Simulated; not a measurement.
Model: beta-cristobalite SiO2(111) with single silanols, 2x2 cell, lowest Si atoms H-capped and held; cell 10.3 x 10.3 Å at 60°; in-plane lattice constant set by hand; about 7 Å thick over the host's atoms, 24 atoms held. The numbers are results of PBE-D3(BJ) (plane waves to 420 eV, PAW), not measurements. k mesh 1 x 1 x 1. The slab states were run without spin polarisation. A thicker slab, a larger cell or a denser mesh can move such energies by a tenth of an eV or more. Energies are static: no zero-point or thermal part. Each state was relaxed from one prepared geometry.

One H2O a cell is brought to the surface left by an earlier step (SiHCl3 exchanges a ligand with a surface O-H group and HCl forms), after HCl has left. Relaxed result near the molecule:

| atom | x (Å) | y (Å) | z (Å) |
|---|---|---|---|
| Si(4) | 12.459 | 4.548 | 7.652 |
| Si(12) | 7.326 | 4.595 | 7.598 |
| O(28) | 10.985 | 5.216 | 7.508 |
| O(48) | 14.983 | 8.567 | 9.170 |
| H(49) | 5.364 | 8.087 | 9.640 |
| O(50) | 7.619 | 4.286 | 9.179 |
| O(52) | 12.656 | 4.430 | 9.285 |
| H(53) | 13.391 | 3.890 | 9.610 |
| O(54) | 10.047 | 8.513 | 9.218 |
| H(55) | 10.864 | 8.093 | 9.608 |
| Si(a0) | 8.170 | 5.049 | 10.505 |
| Cl(a2) | 7.972 | 3.776 | 12.085 |
| Cl(a3) | 7.027 | 6.733 | 10.886 |
| H(a4) | 9.577 | 5.471 | 10.367 |
| O(b0) | 12.369 | 7.365 | 10.076 |
| H(b1) | 12.505 | 6.408 | 9.942 |
| H(b2) | 13.200 | 7.794 | 9.787 |

**Question.** What is the adsorption energy against the free H2O and the slab before, and how much of it is dispersion?

**Answer.** -0.78 eV (negative: bound); the D3 term gives -0.17 eV of it. Its closest contacts to the rest of the cell: O(b0)...H(55) 1.74 Å, H(b2)...O(48) 2.04 Å, H(b1)...O(52) 2.09 Å.

The cristobalite slab is an idealised model of a hydroxylated silica surface, not a relaxed bulk phase.
